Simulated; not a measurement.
**K under a change: uniaxial strain ε_zz = −0.50 %**

The parent structure is K in the bcc (W type) structure (space group Im-3m, No. 229; a = 5.288 Å; relaxed with 0.1 eV smearing). Axes: x, y, z lie along the cube axes.

Now apply this change: the cell is compressed by 0.50 % along z with no lateral relaxation, atoms relaxed at fixed cell.

Method: DFT with PBE, PAW potentials and a 420 eV plane-wave cutoff, no spin-orbit coupling. Γ-centred 18×18×18 mesh, Fermi–Dirac width 0.1 eV.

The volume per atom falls by 0.37 Å³ (73.94 Å³ → 73.57 Å³) and the space group changes from Im-3m (No. 229) to I4/mmm (No. 139). The energy is nearly the same and the pressure (mean of the normal stresses, compression positive) stays 0.0 GPa. The band gap stays zero and the stress (xx, yy, zz, yz, xz, xy; compression positive) comes out as (0.0, 0.0, 0.0, 0.0, 0.0, 0.0) GPa.

Final structure:

```yaml
crystal:
  lattice:
    - [-2.64404, 2.64404, 2.63082]
    - [2.64404, -2.64404, 2.63082]
    - [2.64404, 2.64404, -2.63082]
  atoms:
    - { symbol: K, position: [0.00000, 0.00000, 0.00000] }
```

Cost of the whole job for the changed cell (relaxation, final SCF and bands): roughly 30 core-seconds.

Whether these cells are dynamically stable was not tested.
